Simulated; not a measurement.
Pair distribution function (F-Li) of LiF (rock salt), cell Li32F32, with the crystal as the starting point [in the run: it stayed crystalline; mean temperature 1010 K (target 1030 K); density 2.42 g/cm³, volume +9 % from the start crystal's; mean pressure 0.8 GPa against a target of 0; Γ point only, which a denser mesh shifts by -0.1 GPa in pressure and 0.00 eV/Å in forces], from MD at 1010 K. Computed with r2SCAN (plane waves, PAW). Volume per atom 8.91 Å³, mean pressure 0.8 GPa.

```
r (Å) | g(r)
     1.18 |  0.00
     1.22 |  0.00
     1.26 |  0.00
     1.30 |  0.00
     1.34 |  0.00
     1.38 |  0.00
     1.42 |  0.00
     1.46 |  0.00
     1.50 |  0.01
     1.54 |  0.04
     1.58 | # 0.13
     1.62 | ### 0.32
     1.66 | ##### 0.63
     1.70 | ########## 1.22
     1.74 | ############## 1.65
     1.78 | ################### 2.36
     1.82 | ######################### 3.04
     1.86 | ############################ 3.33
     1.90 | ############################## 3.64
     1.94 | ############################# 3.53
     1.98 | ############################## 3.62
     2.02 | ############################ 3.42
     2.06 | ############################ 3.37
     2.10 | ######################## 2.92
     2.14 | ###################### 2.65
     2.18 | ################### 2.36
     2.22 | ################# 2.09
     2.26 | ############### 1.82
     2.30 | ############# 1.53
     2.34 | ########### 1.29
     2.38 | ######### 1.04
     2.42 | ####### 0.86
     2.46 | ###### 0.74
     2.50 | ##### 0.57
     2.54 | #### 0.47
     2.58 | ### 0.36
     2.62 | ## 0.28
     2.66 | ## 0.24
     2.70 | # 0.17
     2.74 | # 0.14
     2.78 | # 0.10
     2.82 | # 0.09
     2.86 | # 0.09
     2.90 | # 0.07
     2.94 | # 0.09
     2.98 | # 0.11
     3.02 | # 0.14
     3.06 | ## 0.18
     3.10 | ## 0.28
     3.14 | ### 0.34
     3.18 | ### 0.38
     3.22 | #### 0.50
     3.26 | ##### 0.59
     3.30 | ###### 0.77
     3.34 | ####### 0.90
     3.38 | ######## 1.03
     3.42 | ######### 1.12
     3.46 | ########## 1.23
     3.50 | ########### 1.33
     3.54 | ############ 1.40
     3.58 | ############ 1.43
     3.62 | ########### 1.39
     3.66 | ########### 1.33
     3.70 | ########## 1.22
     3.74 | ########## 1.16
     3.78 | ######## 0.98
     3.82 | ####### 0.90
     3.86 | ###### 0.74
     3.90 | ##### 0.65
     3.94 | #### 0.54
     3.98 | #### 0.48
     4.02 | #### 0.48
     4.06 | #### 0.45
     4.10 | #### 0.49
```

From these data, give where the first shell ends and the number of neighbours in it.

first minimum near 2.9 Å (g down to about 0.07); 6.0 Li round each F and 6.0 F round each Li in the shell, from n = 4πρ∫r²g(r)dr.
